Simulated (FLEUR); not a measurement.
A self-consistent single point of TiB₂ (P6mm, 3 atoms in the cell) with FLEUR.

Level of theory: PBE, all-electron FLAPW (FLEUR), scalar-relativistic valence.

```
TiB2
1.0
    1.50743    -2.61094     0.00000
    1.50743     2.61094     0.00000
    0.00000     0.00000     3.21385
Ti B
1 2
Direct
  0.00000   0.00000   0.01556
  0.33333   0.66667   0.50000
  0.66667   0.33333   0.50000
```

Reference input (self-consistent single point, DFT, PBE, all-electron FLAPW (FLEUR), scalar-relativistic valence): Kmax = 4.5 1/bohr; GmaxXC = 22.5 1/bohr; xcFunctional = pbe; jspins = 1; l_soc = F; mode = hist; fermiSmearingEnergy = 0.00367493 Htr; mesh (inpgen div1-3) = 6 6 5; inpgen gamma flag = true; Gmax = 22.5 1/bohr; numbands = 0; maxIterBroyd = 15. This run's input differs from it in these lines:

```diff
@@ -15,3 +15,3 @@
 &comp jspins=1 /
-&kpt div1=6 div2=6 div3=5 gamma=t /
+&kpt div1=5 div2=5 div3=4 gamma=t /
 &end /
@@ -35,3 +35,3 @@
    <cell>
-      <bzIntegration valenceElectrons="18.0" mode="hist" fermiSmearingEnergy="0.00367493">
+      <bzIntegration valenceElectrons="18.0" mode="hist" fermiSmearingEnergy="0.00183747">
          <kPointListSelection listName="default-1"/>
```

Output, abridged:

```
      Welcome to FLEUR        (www.flapw.de)
      MaX-Release 8.1          (www.max-centre.eu)

 ========== k-point set info ==========
 Selected k-point list: default-1
 k-point list type: mesh
 5 x 5 x 4
 Number of k points: 15

 ------------Calculation Setup---------------------------
           1           3           5          15
 Number of basis functions:          375
 Instability in determination of fermi-level,
 doubled temperature broading to continue
 Instability in determination of fermi-level,
 doubled temperature broading to continue
 Instability in determination of fermi-level,
 doubled temperature broading to continue
 Instability in determination of fermi-level,
 doubled temperature broading to continue
 Instability in determination of fermi-level,
 doubled temperature broading to continue
 Instability in determination of fermi-level,
 doubled temperature broading to continue
 Instability in determination of fermi-level,
 doubled temperature broading to continue
 Instability in determination of fermi-level,
 doubled temperature broading to continue
 Instability in determination of fermi-level,
 doubled temperature broading to continue
 Instability in determination of fermi-level,
 doubled temperature broading to continue
 Instability in determination of fermi-level,
 doubled temperature broading to continue
 Instability in determination of fermi-level,
 doubled temperature broading to continue
 Instability in determination of fermi-level,
 doubled temperature broading to continue
 Instability in determination of fermi-level,
 doubled temperature broading to continue
 Instability in determination of fermi-level,
 doubled temperature broading to continue
 Instability in determination of fermi-level,
 doubled temperature broading to continue
 Instability in determination of fermi-level,
 doubled temperature broading to continue
 Instability in determination of fermi-level,
 doubled temperature broading to continue
 Instability in determination of fermi-level,
 doubled temperature broading to continue
 Instability in determination of fermi-level,
 doubled temperature broading to continue
 Instability in determination of fermi-level,
 doubled temperature broading to continue
**************FLEUR-Error*****************
Error message: Determination of fermi-level did not converge
Error occurred in subroutine: ef_newton
Hint: change temp. broad., set gauss = T, or use finer k mesh
Error from PE:0/1
 Last known location:
```

The program stopped with an error. 

The starting cell has typed, rounded lattice constants, without a prior relaxation at this level. Its lattice was rescaled by up to half a per cent. One atom was moved a little off its site on purpose. Values depend on the basis (sphere radii, cutoffs, local orbitals), which need not be converged.
